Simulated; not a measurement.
PbTiO3 (tetragonal perovskite), cell Ti18Pb18O54, started from the crystal [in the run: it stayed crystalline; mean temperature 534 K (target 540 K); cell edges -1, -2, +18 % from the start crystal's; besides heat or pressure, so large a change may be the level's miss, or another phase or state]; MD at a mean temperature of 534 K and a mean pressure of 0.0 GPa, 1.6 ps sampled (in preparation the cell's angles were held), k-points: Γ only, no spin polarisation or spin-orbit coupling.

Prepared at the same level. Nuclei are classical, so zero-point motion is missing. On the run's last frame a denser k-mesh moved the forces by 0.016 eV/Å rms, the static pressure by -0.10 GPa and the free energy by -4 meV/atom, which is about how far such values are converged. Warnings of the run: stress scf threshold loose, symmetry auto disabled.

### Question
Predict the first peak of g(O-Pb); first peak of g(O-Ti); first peak of g(Ti-Ti); coordination of O (bonds up to O-Ti 2.54 Å); first peak of g(Pb-Pb) from the program with PBE.

### Answer

* **first peak of g(O-Pb)**: 2.53 Å, height 3.5
* **first peak of g(O-Ti)**: 1.76 Å, height 4.8
* **first peak of g(Ti-Ti)**: 3.85 Å, height 5.9
* **coordination of O (bonds up to O-Ti 2.54 Å)**: 1.67 (2-fold 67 %, 1-fold 33 %)
* **first peak of g(Pb-Pb)**: 3.82 Å, height 4.0
